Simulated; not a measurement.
Effective masses and thermopower of AlAs under load (space group Imm2)

Data:

```yaml
crystal:
  lattice:
    - [0.02860, 2.86474, 2.80898]
    - [2.86474, 0.02860, 2.80898]
    - [2.89334, 2.89334, 0.00000]
  atoms:
    - { symbol: Al, position: [0.99849, 0.99849, 0.00151] }
    - { symbol: As, position: [0.75151, 0.75151, 0.74849] }
```

These are PBEsol with spin-orbit coupling, rigid bands (plane waves, PAW) values and carry that method's errors. Condition of this run: uniaxial stress along [110] of -2 GPa (compression positive) (the target of the relaxation). How the cell was made: cell and atoms relaxed with PBEsol, then loaded as said.

```yaml
band_gap: 1.12 eV
electron conductivity mass (300 K, dilute): 0.26 (x), 0.26 (y), 0.81 (z) mₑ
hole conductivity mass (300 K, dilute): 0.52 (x), 0.52 (y), 0.48 (z) mₑ
effective density of states N_c (300 K): 6.3e18 cm⁻³
effective density of states N_v (300 K): 8.8e18 cm⁻³
density_of_states_mass_electrons: 0.40 mₑ
density_of_states_mass_holes: 0.50 mₑ
Seebeck coefficient, n-type 1e19 cm⁻³, 300 K: -205 μV/K
best n-type power factor at 300 K for τ = 10 fs (best axis; densities from 1e16 to 1e21 cm⁻³ tried, whether or not they can be reached): 7.3 μW/(cm·K²) at 1e20 cm⁻³
Seebeck coefficient, p-type 1e19 cm⁻³, 300 K: 263 μV/K
best p-type power factor at 300 K for τ = 10 fs (best axis; densities from 1e16 to 1e21 cm⁻³ tried, whether or not they can be reached): 10.3 μW/(cm·K²) at 3e20 cm⁻³
```

The masses along x and y are taken from the diagonal of the conductivity tensor and are not principal values: this load also gives the tensor an xy part, so that electrons are lighter along [110] than along [1-10], and holes heavier.

Rigid bands; masses and Seebeck coefficients take one relaxation time τ for all states and one kind of carrier; polarons and phonon drag are left out.
